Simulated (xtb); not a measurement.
xtb 6.7.1, GFN1-xTB: Zn(F)(acac)(OH2)2 (CC1=CC(C)=[O]->[Zn](<-[OH2])(<-[OH2])([F])[O]1), 22 atoms. The geometry is a generated start, not checked to be a minimum at this level.

```
Item                                                                                                           Result
------------------------  -------------------------------------------------------------------------------------------
method                                                                                                       GFN1-xTB
--acc                                                                                                     1 (default)
--etemp (K)                                                                                             300 (default)
detailed input (--input)  none: ANC optimiser, Lindh (1995) Hessian, microcycle=20, maxdispl=1.0, hlow=0.01 (default)
basis functions                                                                                                    66
valence electrons                                                                                                  64
```

```xyz
22

Zn    -0.3384    -1.2439    -0.8233
F      0.4738    -2.0156    -2.1384
C     -0.6535     2.9311    -0.5916
C     -0.2509     1.5177    -0.2359
C      0.5903     1.3179     0.8542
C      1.0606     0.0639     1.2510
C      1.9662    -0.0174     2.4583
O      0.7832    -1.0310     0.6868
O     -0.7141     0.6070    -0.9860
H     -0.4277     3.6280     0.2085
H     -0.1156     3.2321    -1.4892
H     -1.7173     2.9601    -0.8186
H      0.9097     2.1807     1.4148
H      2.7873    -0.6990     2.2474
H      2.3550     0.9563     2.7388
H      1.3999    -0.4299     3.2928
O     -0.8919    -3.1771    -0.0937
H     -0.0077    -3.4649     0.1608
H     -1.0872    -3.6209    -0.9278
O     -2.1306    -1.4747    -2.1165
H     -1.5565    -1.6511    -2.8713
H     -2.4345    -0.5692    -2.2213
```

Charge 0 and multiplicity 1 are set for this test and not shown to be the ground state.

The structure is relaxed from this start with --opt LEVEL for the levels crude, sloppy, loose, lax, normal, tight, vtight, extreme, once each. Up to the end of the extreme run atoms move by at most 0.76 Å along an axis.

Task: Choose the cheapest level whose final energy lies within 5 meV of that of extreme.

Result: normal: 39 cycles against 103, ending 3.2 meV above.

| level | cycles | energy above the extreme run (meV) | gradient norm (eV/Å) |
|---|---|---|---|
| crude | 5 | 31 | 0.36 |
| sloppy | 7 | 25 | 0.15 |
| loose | 13 | 16 | 0.17 |
| lax | 16 | 14 | 0.11 |
| normal | 39 | 3.2 | 0.030 |
| tight | 69 | 0.54 | 0.016 |
| vtight | 99 | under 0.01 | 0.0022 |
| extreme | 103 | — | 0.0015 |
